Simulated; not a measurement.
Reference: layered BN (P6_3/mmc, stacked with B above B, not the B-above-N stacking of ordinary h-BN), PBEsol+D3BJ, rigid bands (plane waves, PAW, scalar-relativistic); axes and stresses refer to this cell.

```xyz
4
Lattice="2.4993 0.0000 0.0000 -1.2497 2.1645 0.0000 0.0000 0.0000 6.4527" Properties=species:S:1:pos:R:3 pbc="T T T"
B      0.0000     0.0000     4.8396
B      0.0000     0.0000     1.6132
N      1.2497     0.7215     1.6132
N      0.0000     1.4430     4.8396
```

The hole conductivity mass is 1.20 mₑ and the Seebeck coefficient, n-type 1e19 cm⁻³ is -274 μV/K. The electron conductivity mass comes out as 0.51 mₑ.

Task: Change: functional r2SCAN on the same cell. What happens to hole conductivity mass, Seebeck coefficient, n-type 1e19 cm⁻³, electron conductivity mass?

Result: hole conductivity mass goes up to 1.27 mₑ; Seebeck coefficient, n-type 1e19 cm⁻³ moves little, to -278 μV/K; electron conductivity mass increases to 0.54 mₑ.

Masses are for dilute carriers at 300 K, harmonic means over directions unless an axis is named. Seebeck coefficients are for the stated density at 300 K, with one relaxation time for all states and whether or not that doping can be reached. Spin-orbit coupling is left out unless a row names it. 

PBEsol with a dispersion correction tends to overbind, so the cell can be several per cent short, in bad cases over ten, which usually narrows a gap: BN (P6_3/mmc).
